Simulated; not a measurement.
The parent structure is MoTe2 (space group P6_3/mmc, No. 194; a = 3.434 Å, c = 13.329 Å; layered, stacked along the Cartesian z axis). Axes: x lies along a and z along c of the hexagonal cell.

All numbers come from Kohn–Sham DFT with the PBEsol-D3(BJ) functional, run with PAW and 420 eV plane waves, without spin-orbit coupling.

It is then changed as follows: uniaxial strain ε_zz = −1.20 %, all other strain components held at zero, atoms relaxed at fixed cell.

Question: Predict the stress tensor and what it implies for the stiffness.

Answer: Stress of the strained cell less that of the base (GPa, compression positive):
```
   0.34    0.00    0.00
   0.00    0.34    0.00
   0.00    0.00    1.35
```

Then −Δσ_ii/ε with ε = -0.0120 gives relaxed-ion elastic constants: C33 ≈ 113 GPa, C13 ≈ 28 GPa and C23 ≈ 28 GPa.

No phonon test of stability was made.
